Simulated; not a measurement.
Functionals compared on the (210) surface of bcc W in its 1x1 cell, outermost plane spacing 0.71 Å in the ideal cut, in the program (plane waves, PAW). The structure was relaxed with PBE; the other rows are single points on it, each with its references at the same level. Cutoff 420 eV (500 eV for r2SCAN).

Model: 15-atom slab, 10.0 Å thick at the start (thin: gaps and levels are the slab's own), 12x6x1 mesh, Fermi-Dirac 0.1 eV, dipole correction, all atoms relaxed; symmetry of the start imposed; no spin, no spin-orbit, no U. These notes are the PBE run's.

```csv
functional,surface energy (J/m²),work function of the top face (eV),rough cost of the single point
PBE,3.73,4.29,–
LDA,(withheld),(withheld),very roughly 2.5 core-minutes
PBEsol,4.06,4.38,roughly 2.3 core-minutes
RPBE,3.55,4.14,very roughly 2.1 core-minutes
r2SCAN,4.05,4.29,around 5 core-minutes (rough)
```

Question: Fill in the missing entries.

Answer: 
- LDA, surface energy (J/m²): 4.13
- LDA, work function of the top face (eV): 4.58

The program is a first-principles code.
